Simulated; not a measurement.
The starting structures come from a database of crystals and need not be the phases stable at ambient conditions.

Input:

```xyz
4
Lattice="3.8062 0.0000 0.0000 0.0000 5.3828 0.0000 0.0000 2.6914 2.6914" Properties=species:S:1:pos:R:3 pbc="T T T"
W      0.0000     0.0000     0.0000
O      1.9031     0.0000     0.0000
O      0.0000     4.0371     1.3457
O      0.0000     1.3457     1.3457
```

Space group of this cell: Pm-3m, ReO3 type. The cell is taken as given; by PBEsol its mean pressure is -1.3 GPa.

The current runs along the normal of the first two printed vectors, the (110) plane. All runs by the program, plane waves and PAW, without spin-orbit coupling; the base is PBEsol.

| run | mean pressure (GPa) | gap (eV) | mid-gap κ (1/Å) |
|---|---|---|---|
| base | -1.3 | 0.58 | 0.098 |
| all lengths scaled by 0.98 | 15.4 | 0.65 | 0.103 |
| all lengths scaled by 1.02 | -13.8 | 0.50 | (withheld) |
| lda in place of pbesol | -5.9 | 0.53 | 0.094 |
| lengths across the current scaled by 0.98, ions clamped | 9.4 | 0.59 | 0.103 |
| lengths across the current scaled by 1.02, ions clamped | -10.0 | 0.50 | 0.091 |
| lengths along the current scaled by 0.97, ions clamped | 6.6 | 0.58 | (withheld) |
| lengths along the current scaled by 1.03, ions clamped | -7.9 | (withheld) | (withheld) |

Task: Complete the blanks.

Result: 
- all lengths scaled by 1.02, mid-gap κ (1/Å): 0.092
- lengths along the current scaled by 0.97, ions clamped, mid-gap κ (1/Å): 0.095
- lengths along the current scaled by 1.03, ions clamped, gap (eV): 0.48
- lengths along the current scaled by 1.03, ions clamped, mid-gap κ (1/Å): 0.096
